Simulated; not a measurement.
## Worked example: self-consistent single point of a (001) slab of Co (cut from a parent of space group no. 194; 4 atoms in the cell) in the unnamed code

Method of the run: LDA (PW92), default PAW files made with PBE (plane waves; the unnamed code).

Input:

Unnamed-code input:
```yaml
crystal:
  lattice:
    - [2.522550, 0.000000, 0.000000]
    - [-1.261275, 2.184592, 0.000000]
    - [0.000000, 0.000000, 20.135488]
  atoms:
    - { symbol: Co, position: [0.666667, 0.333333, 0.347645], spin: 3.0 }
    - { symbol: Co, position: [0.333333, 0.666667, 0.449217], spin: 3.0 }
    - { symbol: Co, position: [0.666667, 0.333333, 0.550783], spin: 3.0 }
    - { symbol: Co, position: [0.333333, 0.666667, 0.652355], spin: 3.0 }
basis:
  ecutwfc: 420.0 eV
kpoints:
  mp_grid:
    grid: [14, 14, 1]
hamiltonian:
  xc: lda
  pseudopotentials:
    kind: paw
magnetization:
  spin_polarized: true
scf:
  occupations:
    method: fermi_dirac
    width: 0.1 eV
output:
  forces: true
  eigenvalues: true
  stress: true
```

The program printed (abridged):

```
WARN the atoms were moved onto the symmetric positions of the space group found under crystal.symmetry.tolerance 1.0e-5 (fractional …
Pseudopotentials: kind: paw
Pseudopotential: Co, paw, valence charge 17
Crystal: 4 atoms, lattice volume = 110.961 Å³
Basis set: ecut = 420 eV, 2209 PW (Γ)
Bands: 48, of which v1, the nominal top of the filled ones, is band 34 counted from 1 (33 counted from 0)
Symmetry: 12 space group operations
Space group: P-3m1 (ITA 164), of the structure as read, at distance tolerance 4.8e-5 Å
Magnetic group: BNS 164.85 (UNI 1315), of the structure as read, at distance tolerance 4.8e-5 Å
k-points: 24 of 196
PAW frozen core: Co, regenerated for the run's functional, and the local potential with it
Initial density: superposition of atomic densities (neutral atoms: chi_scale 0, normalization atom)
Starting moments: Σ|m| = 12 μB on 4 of 4 sites
Initial wavefunctions: pseudopotential atomic-orbital guess
Eigensolver: davidson
Functional: x = slater, c = lda
SCF iter   1: F=—  HF=-20248.107427 eV  |F-HF|=—  |Δ(HF+E_count)|=         —  Δρ=1.06e-1 (↑1.06e-1 ↓5.11e-2)  dr2=6.81e0  dr2_m=5.79e0  M=7.461 μB ∫|m|=7.690 μB  β_m=0.30  ethr=3.10e-3  ⟨swp⟩=12.2  Hψ=12349  notcnv=0  defer=30
Mixer restart at iter 1: flushing history
all-band conjugate gradients solve this SCF's bands
preconditioner: auto → LDOS
spin=Collinear: LDOS preconditioning applied to the charge; magnetization (m = ρ↑ − ρ↓) channel mixes plain (no charge-response kernel on spin).
SCF iter   2: F=—  HF=-20246.599666 eV  |F-HF|=—  |Δ(HF+E_count)|=    1.51e0  Δρ=5.50e-2 (↑5.06e-2 ↓5.50e-2)  dr2=4.75e-1  dr2_m=2.79e0  M=7.330 μB ∫|m|=7.627 μB  β_m=0.44  ethr=3.10e-3  ⟨swp⟩=2.8  Hψ=4181  notcnv=0  defer=138
   [... lines left out ...]
iter 13 did not close the SCF: its close was put off for the exchange–correlation potential of the local minority spin (scf_convergence_deferred on its …
SCF iter  13: F=-20248.760772 eV  HF=-20248.760772 eV  |F-HF|=4.40e-8  |Δ(HF+E_count)|=   1.19e-8  Δρ=4.01e-6 (↑1.74e-6 ↓4.01e-6)  dr2=4.78e-8  dr2_m=1.47e-9  M=6.691 μB ∫|m|=7.180 μB  β_m=0.75  ethr=1.06e-10  ⟨swp⟩=12.0  Hψ=11751  notcnv=0
iter 14 met the thresholds in force, and the SCF goes on: an eigenvalue changes by 2.38 meV, over its tolerance of 1.00 meV (output.eigenvalues, Limitations)
SCF iter  14: F=-20248.760772 eV  HF=-20248.760772 eV  |F-HF|=1.09e-9  |Δ(HF+E_count)|=   5.01e-8  Δρ=5.91e-7 (↑2.98e-7 ↓5.91e-7)  dr2=1.08e-9  dr2_m=2.77e-11  M=6.691 μB ∫|m|=7.180 μB  β_m=0.76  ethr=7.03e-11  ⟨swp⟩=3.6  Hψ=6075  notcnv=0
SCF iter  15: F=-20248.760772 eV  HF=-20248.760772 eV  |F-HF|=4.00e-11  |Δ(HF+E_count)|=  4.73e-11  Δρ=1.84e-7 (↑5.15e-8 ↓1.84e-7)  dr2=6.64e-11  dr2_m=8.41e-12  M=6.691 μB ∫|m|=7.180 μB  ethr=1.59e-12  ⟨swp⟩=1.4  Hψ=5162  notcnv=0
SCF 1 converged in 15 iterations: F = -20248.760772 eV  dr2 = 6.64e-11
SCF converged after 15 iterations
an eigenvalue changed by more than its tolerance at an iteration that met the thresholds in force, so the SCF went on 1 time …
Magnetization: 6.6906 μB (37.3453 up, 30.6547 down)
Absolute magnetization: 7.1817 μB (∫|ρ↑−ρ↓|, with the PAW one-centre terms)
Spin contamination: 0.1080 ħ² per cell (⟨S²⟩ above its minimum at these occupations)
Per-site moments (μB) at R_I (Å): [(1.7547780220250468, 1.0356901732232418), (1.6897347526547983, 1.035649579086765), (1.6897347526547966, 1.035649579086765), (1.7547780220250462, 1.0356901732232418)]
Free energy (F): -20248.760772 eV
Harris-Foulkes:  -20248.760772 eV  (|F-HF|=4.00e-11)
Internal energy: -20248.607039 eV  (E = F + TS)
E sigma→0 (E₀):  -20248.683905 eV
Entropy (-TS):   -0.153733 eV (-38.433 meV/atom)
Fermi energy:    4.029687 eV
--- Per-component energies (eV) ---
  E_band       = -1946.873157
  E_kinetic    = 1806.524809
  E_local      = -104332.978872  (includes V_loc(G=0)·N_el)
  E_nonlocal   = 1842.129072
  E_hartree    = 50753.519049
  E_xc         = -624.606463
  E_vxc        = -810.788490  (∫ρ·V_xc dr)
  E_paw        = -5811.468491  (= ΣΔE_a)
  E_vpaw       = -1958.796959  (= ΣTr[D̂ρ^β])
  E_aug_tail   = 0.000121  (compensation charges beyond the density's cutoff)
  E_ewald      = 36116.600733
  E_core_change = 1.673002  (= ΣΔE_core)
  E_smearing   = -0.153733  (= −TS)
  E_closure    = -0.000000  (closes the sum)
  Σ components = -20248.760772   (vs F -20248.760772, Δ=0.00e0)
--- Forces (eV/Å), atoms counted from 1 ---
  atom   1  Co     0.00000000     0.00000000     1.14871183
  atom   2  Co    -0.00000000     0.00000000    -0.42196215
  atom   3  Co     0.00000000    -0.00000000     0.42196215
  atom   4  Co    -0.00000000    -0.00000000    -1.14871183
  max |Σ_I F_I| component: 2.31e-18 eV/Å
--- Stress (GPa, compression-positive) ---
      -12.019863       0.000000      -0.000000
        0.000000     -12.019863      -0.000000
       -0.000000      -0.000000      -8.933019
  P = ⅓ Tr σ = -10.9909 GPa (-109.909 kbar)
  The stress holds the Pulay correction. Without it, at fixed plane waves, as pw.x and ABINIT print it: P = -11.1060 GPa
--- Band table (eV; the first three rows and the last of 48) ---
  k-point 0 ↑: bands = ["-91.1779", "-91.1535", "-91.0600", "-91.0596", "-54.9438", "-54.8495", "-54.7527", "-54.7048", "-54.7048", "-54.6998", "-54.6835", "-54.6835", "-54.5689", "-54.5689", "-54.5687", "-54.5687", "-4.3782", "-3.0784", "-1.5817", [...]
  k-point 1 ↑: bands = ["-91.1761", "-91.1522", "-91.0585", "-91.0582", "-54.9401", "-54.8486", "-54.7550", "-54.7142", "-54.7079", "-54.7014", "-54.6916", "-54.6858", "-54.5792", "-54.5789", "-54.5714", "-54.5712", "-4.2067", "-2.9155", "-1.4299", [...]
  k-point 2 ↑: bands = ["-91.1708", "-91.1485", "-91.0544", "-91.0541", "-54.9295", "-54.8471", "-54.7657", "-54.7390", "-54.7164", "-54.7100", "-54.7065", "-54.6922", "-54.6083", "-54.6067", "-54.5785", "-54.5783", "-3.7072", "-2.4502", "-1.0096", [...]
  k-point 23 ↓: bands = ["-89.1431", "-89.1409", "-88.9916", "-88.9916", "-52.9772", "-52.9685", "-52.9435", "-52.9052", "-52.8723", "-52.8648", "-52.7916", "-52.7912", "-52.7609", "-52.7584", "-52.6974", "-52.6958", "1.2418", "1.2456", "1.4876", [...]
```

The run converged in 15 iterations.

The starting cell has typed, rounded lattice constants, without a prior relaxation at this level. The slab is cut from that crystal, and its faces are unrelaxed. Its lattice was rescaled by up to half a per cent. The magnetic order is the one reached from the typed start; others were not searched systematically. Forces in this geometry exceed 1 eV/Å.

These are the values that this program gave, and no reference: magnetic slabs can end in a higher state.

Cost on one core of a shared machine: roughly 40 s.
